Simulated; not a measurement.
MgH2, pressure series

Start from MgH₂ in the rutile structure (space group P4_2/mnm, No. 136; a = 4.476 Å, c = 3.008 Å).

Cell and atoms are relaxed at each pressure.

Computed with PBEsol (PAW; 420 eV plane waves; no SOC).

```
pressure (GPa)  volume per atom (Å³/atom)
--------------  -------------------------
0                                  10.045
0.9                                 9.873
2.1                                 9.661
4.5                                 9.286
9                                       ?
15                                  8.147
30                                  7.163
```

**Question.** Fit the third-order Birch–Murnaghan form P(V) = (3B₀/2)[(V₀/V)^(7/3) − (V₀/V)^(5/3)]·[1 + (3/4)(B₀′ − 4)((V₀/V)^(2/3) − 1)] (squares taken in P) to the rows shown and predict the withheld row.

**Answer.** Least squares on the printed values gives V₀ = 10.046 Å³/atom, B₀ = 50.0 GPa, B₀′ = 3.5; this predicts 8.723 Å³/atom, and the run gives 8.723 Å³/atom, in agreement.

Load acts through the strain it causes; cell and atoms are relaxed under it. Whether these cells are dynamically stable was not tested. Competing high-pressure phases were not computed.
